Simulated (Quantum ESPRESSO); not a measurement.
Worked example: self-consistent single point of BAs (P1, 2 atoms in the cell) in Quantum ESPRESSO.

Method: PBE, GBRV 1.5 ultrasoft (PBE) pseudopotentials (plane waves; Quantum ESPRESSO).

The change in words: lattice scaled by 0.98. Reference geometry:
```
CELL_PARAMETERS angstrom
      0.00000     2.40963     2.40963
      2.40963     0.00000     2.40963
      2.40963     2.40963     0.00000
ATOMIC_POSITIONS crystal
  B  0.25612 0.24935 0.24682
  As 0.99388 0.00064 0.00318
```

Reference input (self-consistent single point, DFT, PBE, plane waves, GBRV 1.5 ultrasoft (PBE) pseudopotentials): ecutwfc = 40 Ry; ecutrho = 200 Ry; occupations = fixed; potentials = {B: b_pbe_v1.4.uspp.F.UPF, As: as_pbe_v1.uspp.F.UPF}; K_POINTS = automatic 9 9 9 0 0 0; nbnd = 6; conv_thr = 1e-10 Ry. This run's input differs from it in these lines:

```diff
@@ -29,5 +29,5 @@
 CELL_PARAMETERS angstrom
-   0.000000000     2.409625000     2.409625000
-   2.409625000     0.000000000     2.409625000
-   2.409625000     2.409625000     0.000000000
+   0.000000000     2.361433000     2.361433000
+   2.361433000     0.000000000     2.361433000
+   2.361433000     2.361433000     0.000000000
```

Output, abridged:

```
     Self-consistent Calculation

     iteration #  1     ecut=    40.00 Ry     beta= 0.70

     total energy              =     -46.62048203 Ry
     estimated scf accuracy    <       0.15529605 Ry

     iteration #  2     ecut=    40.00 Ry     beta= 0.70

     total energy              =     -46.65714084 Ry
     estimated scf accuracy    <       0.03314291 Ry

     iteration #  3     ecut=    40.00 Ry     beta= 0.70

     total energy              =     -46.66246660 Ry
     estimated scf accuracy    <       0.00057338 Ry

   [... 4 blocks of this kind left out ...]

     iteration #  8     ecut=    40.00 Ry     beta= 0.70

     total energy              =     -46.66300144 Ry
     estimated scf accuracy    <          8.4E-10 Ry

     iteration #  9     ecut=    40.00 Ry     beta= 0.70
     End of self-consistent calculation

     Number of k-points >= 100: set verbosity='high' to print the bands.

     highest occupied, lowest unoccupied level (ev):     9.3090   10.2967

!    total energy              =     -46.66300144 Ry
     estimated scf accuracy    <          5.3E-12 Ry

     convergence has been achieved in   9 iterations

     Forces acting on atoms (cartesian axes, Ry/au):

     atom    1 type  1   force =     0.01349542   -0.01076759   -0.01875754
     atom    2 type  2   force =    -0.01349542    0.01076759    0.01875754

     Total force =     0.036053     Total SCF correction =     0.000000

          total   stress  (Ry/bohr**3)                   (kbar)     P=       91.93
   0.00062548  -0.00010156  -0.00005863           92.01      -14.94       -8.62
  -0.00010156   0.00062648   0.00007324          -14.94       92.16       10.77
  -0.00005863   0.00007324   0.00062292           -8.62       10.77       91.63

   JOB DONE.
```

The run converged in 9 iterations. Against the reference run the free energy goes up by 22.9 meV/atom, the pressure goes from 0.11 to 9.19 GPa, the largest force goes from 0.591 to 0.655 eV/Å and the gap on the mesh goes from 1.057 to 0.988 eV.

The starting cell comes from a database of computed structures (which also holds hypothetical and non-ambient phases and stackings), without a prior relaxation at this level. Its atoms were displaced at random from the sites of space group no. 216. For this run, on top of that: lattice scaled by 0.98. With a pressure of about 9 GPa the cell is away from its equilibrium volume at this level.
